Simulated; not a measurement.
Start from Ag3SI in the anti-perovskite structure (space group Pm-3m, No. 221; a = 4.869 Å).

The change: a hydrostatic pressure of 0.3 GPa.

Levels (PAW): PBEsol (420 eV, spin-orbit coupling left out); PBEsol+SOC (420 eV, noncollinear with spin-orbit coupling).

The geometry is relaxed with PBEsol.

| Quantity | Value |
|---|---|
| PBEsol band gap | 0.73 eV |
| PBEsol smallest direct gap | 0.87 eV |
| PBEsol electron mass | 0.22 mₑ (at Γ) |

Q: Predict the band gap, smallest direct gap and electron mass from PBEsol+SOC.

A: The band gap falls by 0.18 eV (0.73 eV → 0.55 eV); the smallest direct gap shrinks by 0.19 eV (0.87 eV → 0.68 eV); the electron mass remains 0.22 mₑ (at Γ).

Single points use the geometry relaxed with PBEsol. Differences between runs with and without spin-orbit coupling are approximate. Spin-orbit coupling, missing from the scalar runs, can matter with I. Load acts through the strain it causes; cell and atoms are relaxed under it. Masses are band curvatures over ±0.01 Å⁻¹ around the edge. Stability against distortions was not tested.
